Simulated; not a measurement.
Given:

```
TaS2
1.0
    3.35364     0.00000     0.00000
    1.67682     2.90433     0.00000
    0.00000     0.00000     5.76864
Ta S
1 2
Direct
  0.00000   0.00000   0.00000
  0.33333   0.33333   0.26581
  0.66667   0.66667   0.73419
```

No spin polarisation.

The values are results of PBE-D3(BJ) (PAW; 420 eV plane waves; scalar-relativistic without spin-orbit coupling), not measurements. Settings: 20×20×10 k-points, 0.1 eV Fermi–Dirac smearing.

**Question.** Predict the band gap and in-plane stress.

**Answer.** Band gap: zero
Mean in-plane stress (compression positive): -1.4 GPa

The cells carry an imposed strain or load. No phonon test of stability was made. The three-atom cell holds 1T-TaS₂ undistorted: it leaves out the charge-density wave that the real crystal forms on cooling, whose low-temperature phase is insulating, so the zero gap is that of the undistorted structure. The final runs are not spin-polarised. The cell was made from TaS₂ in the CdI2 type structure (space group P-3m1, No. 164; layered, stacked along the Cartesian z axis) by this change: biaxial strain +0.67 %, plane normal [001], relaxed out of plane.
